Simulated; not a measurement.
**Band edges of zincblende BeTe (F-43m) under hydrostatic pressure**

Cell and atoms are relaxed with PBEsol to each stress (compression positive); bands and masses by PBEsol with spin-orbit coupling, rigid bands (plane waves, PAW).

```
CELL_PARAMETERS angstrom
      0.00000     2.80237     2.80237
      2.80237     0.00000     2.80237
      2.80237     2.80237     0.00000
ATOMIC_POSITIONS crystal
  Be 0.00000 0.00000 0.00000
  Te 0.75000 0.75000 0.75000
```

```
stress (GPa)  ln(V/V₀) (%)  gap (eV)  mean mₑ*
------------  ------------  --------  --------
-2.00                 3.56     1.628      0.37
0                        0     1.541      0.36
2.00                 -3.11     1.459      0.35
5.00                 -7.18     1.348      0.34
10.00               -12.84     1.183      0.33
```

 Masses are conductivity masses at 300 K in electron masses, harmonic means over x, y and z.

Problem. Estimate the bulk modulus from the two loads next to zero.

Solution. B ≈ −Δp/Δln V = 4.00 GPa/6.67 % = 60 GPa (PBEsol), a mean over this interval.

Problem. How fast does the gap move on either side of zero load?

Solution. Under tension, (1.628 − 1.541) eV over -2.00 GPa = -43 meV/GPa, or about 2.4 eV per unit ln V; under compression, (1.459 − 1.541) eV over 2.00 GPa = -41 meV/GPa, or about 2.6 eV per unit ln V. The two slopes part by 2 meV/GPa; gaps are resolved to about 0.01 eV, which allows 10 meV/GPa, so these rows don't tell them apart.

Masses are those of dilute carriers in rigid bands with one relaxation time, without polarons. Third decimals of gaps are kept for the arithmetic. Every relaxation keeps the zincblende phase (space group F-43m under this load), so a transition, a distortion that breaks the symmetry or fracture can't show.
